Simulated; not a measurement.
Take CdSe in the zinc blende structure (space group F-43m, No. 216; a = 6.1964 Å) as the base. Axes: x, y, z lie along the cube axes.

Method: PBE (plane waves to 420 eV, PAW, spin-orbit coupling left out).

Strains are applied to the cell and any free atomic positions relax; under biaxial strain the out-of-plane vector relaxes too.

One change was made to it. Results:

The pressure (mean of the normal stresses, compression positive) rises by 7.5 kbar, from -0.1 kbar to 7.4 kbar; the gap character stays direct at Γ; the shortest interatomic distance decreases by 0.0258 bohr to 5.045 bohr; the valence-band top at Γ (three highest levels, from the VBM) changes from 0.00, 0.00, 0.00 eV to 0.00, 0.00, -0.20 eV.

Task: Name the change that was made.
A. biaxial strain −2.50 %, plane normal [001], relaxed out of plane
B. biaxial strain −0.50 %, plane normal [001], relaxed out of plane
C. biaxial strain +3.00 %, plane normal [001], relaxed out of plane
D. biaxial strain +2.00 %, plane normal [001], relaxed out of plane
E. biaxial strain +2.50 %, plane normal [001], relaxed out of plane

Result: A, biaxial strain −2.50 %, plane normal [001], relaxed out of plane. For comparison, the valence-band top at Γ in the other runs: biaxial strain +3.00 %, plane normal [001], relaxed out of plane gives 0.00, -0.19, -0.19 eV; biaxial strain −0.50 %, plane normal [001], relaxed out of plane gives 0.00, 0.00, -0.04 eV; biaxial strain +2.00 %, plane normal [001], relaxed out of plane gives 0.00, -0.13, -0.13 eV; biaxial strain +2.50 %, plane normal [001], relaxed out of plane gives 0.00, -0.16, -0.16 eV.

No phonon test of stability was made. Labels are those of the standard path for the cell's own space group.

The program is a code for electronic structure.
